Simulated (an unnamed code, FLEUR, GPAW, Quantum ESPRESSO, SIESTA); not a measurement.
# Code comparison for CrCuO₂ (R-3m, 4 atoms in the cell)

Self-consistent single point.

```
CrCuO2
1.0
    1.50363     0.86812     5.66971
   -1.50363     0.86812     5.66971
    0.00000    -1.73624     5.66971
Cu Cr O
1 1 2
Cartesian
  0.00000   0.00000   0.00000
  0.00000   0.00000   8.50456
  0.00000   0.00000   1.81317
  0.00000   0.00000  15.19595
```
Moments meant for the start (each program seeds them in its own way; μB, in the order of the atoms Cu Cr O O): 0.0 3.0 0.0 0.0.

All programs got the same cell, k-point mesh and kind of occupations, and the same starting moments (in the unnamed code's words: kpoints.mp_grid.grid = 7 7 7; magnetization.spin_polarized = true; scf.occupations.method = gaussian; scf.occupations.width = 0.0147 Ry); potentials, basis and cutoffs are each program's usual ones.

```csv
code,model,pressure (GPa),largest force (eV/Å),gap on the mesh (eV),size of the net moment (μB/atom),k-points,cutoff
Quantum ESPRESSO,"PBE, SSSP 1.1.2 efficiency (PBE) pseudopotentials",1.44,0.913,1.088,0.75,44,55 Ry
GPAW,"PBE, GPAW PAW datasets PBE (gpaw-data 1.0.1)",–,0.932,–,0.75,44,900 eV
SIESTA,"GGA PBE, numerical atomic orbitals TZP, PseudoDojo PBE standard norm-conserving potentials (rewritten from UPF to PSML)",-0.36,1.099,1.053,0.75,172,grid 300 Ry
unnamed code,"PBE, PAW files",1.19,0.874,–,0.75,44,30.9 Ry
FLEUR,"PBE, all-electron FLAPW (FLEUR), scalar-relativistic valence",–,0.990,1.122,0.75,44,Kmax 4.7 1/bohr
```

A dash marks a value that a program does not give, or that is left out as unsure.

No gap is tabulated for GPAW and the unnamed code: it is not read from that output, or partly filled or unconverged empty levels leave it unsure.

Gaps are read on the mesh.

The spread over the programs that give each value: pressure within 1.80 GPa; largest force within 0.225 eV/Å; gap on the mesh within 0.069 eV; size of the net moment within 0.00 μB/atom.

The starting cell was generated: these elements placed on a structure prototype, without a prior relaxation; it need not be a known phase or ordering of this composition. Its lattice was rescaled by a random factor within 2.5 % of one. On the unnamed code's run: With one magnetic atom in the cell only a parallel order is possible.

Question: Why do the programs differ, and what cannot be compared?

Answer: Differences of this kind can come from the potentials, where these differ, and from what each basis and cutoff leave unconverged. The valence holds different numbers of electrons (Quantum ESPRESSO 45, GPAW 29, SIESTA 45, the unnamed code 45, FLEUR 37). The zero of total energies and Fermi levels follows the potentials and each program's conventions, so they are not compared here. SIESTA uses small atom-centred bases, whose incompleteness enters pressures, forces and empty levels differently from a plane-wave cutoff. FLEUR treats all electrons, but the usual bases taken here (sphere radii, linearisation, local orbitals, empty states) were not tested for convergence, so the values are no reference for the others. The unnamed code's pressure is given at a fixed set of plane waves, as the other plane-wave codes print theirs; with its correction for the finite basis it is 1.59 GPa (the shift of 0.40 GPa shows how far the cutoff is from converged). The pressure of GPAW is left out: its cutoff lies under the one at which its stress was checked. Site moments depend on each program's spheres or projections; the total moment of the cell does not. The programs reduce the same mesh by symmetry to different extents, which changes the work and not the result.

Left out of this page: ABINIT (stopped by limits of time or memory).

Keys are those of the unnamed code.
